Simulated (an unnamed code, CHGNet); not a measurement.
## Enthalpy of formation of CsCl-type CoGa at several levels of theory

No measured value is used here.

| level (code) | value (eV/atom) |
|---|---|
| CHGNet-r²SCAN | -0.211 |
| LDA (unnamed code) | -0.376 |
| PBE (unnamed code) | -0.255 |
| PBE-D3(BJ) (unnamed code) | -0.335 |
| PBEsol-D3(BJ) (unnamed code) | -0.410 |
| rVV10 (unnamed code) | -0.202 |
| r²SCAN (unnamed code) | -0.175 |
| B3LYP (VWN-RPA form) (unnamed code) | -0.033 |

B3LYP (VWN-RPA form): the CoGa run has no spin polarisation, while the hcp Co reference is ferromagnetic. A magnetic state of CoGa can have been missed, which would make the value too high. Each level is taken at its own relaxed cell. Cutoffs and k meshes differ between the levels. The unnamed code's density-functional and Hartree–Fock values are scalar-relativistic unless marked +SOC, with PAW data made under PBE.

Machine-learned potentials (CHGNet-r²SCAN) are trained on DFT data: a solid inside that data is no test of them.

The unnamed code is a quantum-chemistry and plane-wave program.
